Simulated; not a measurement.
Functionals compared on a constructed model of the (111)B surface of zinc-blende GaAs (in the relaxation 2 As–O bonds formed), As-terminated, 2x2 O adatom at T4 (bottom of the slab: 3 H on 4 bottom sites), in the program (plane waves, PAW). The structure was relaxed with PBE; the other rows are single points on it. Cutoff 420 eV (500 eV for r2SCAN).

Slab: 36 atoms, 13.5 Å thick at the start with caps and adatoms (thin: gaps and levels are the slab's own); k 3x3x1, smearing 0.025 eV, dipole-corrected; 8 atoms held, the rest relaxed; symmetry of the start imposed; spin-polarised, ending with about 0.3 μB a cell, a value that depends on the mesh; orders that need a larger cell were not tried, no spin-orbit, no U. The slab shows no gap on its mesh. In PBE it is, or lies within 0.01 eV a 1x1 cell of, the lowest of the 2 structures of its composition computed so far; subsurface sites and larger cells were not tried. These notes are the PBE run's. r2SCAN: The program's check for a lower electronic state was not made.

```json
[
 {"functional": "PBE", "work function of the top face (eV)": "5.05", "rough cost of the single point": "–"},
 {"functional": "r2SCAN", "work function of the top face (eV)": "5.33", "rough cost of the single point": "very roughly 17 core-minutes"}
]
```

The program is a quantum-chemistry and plane-wave code.
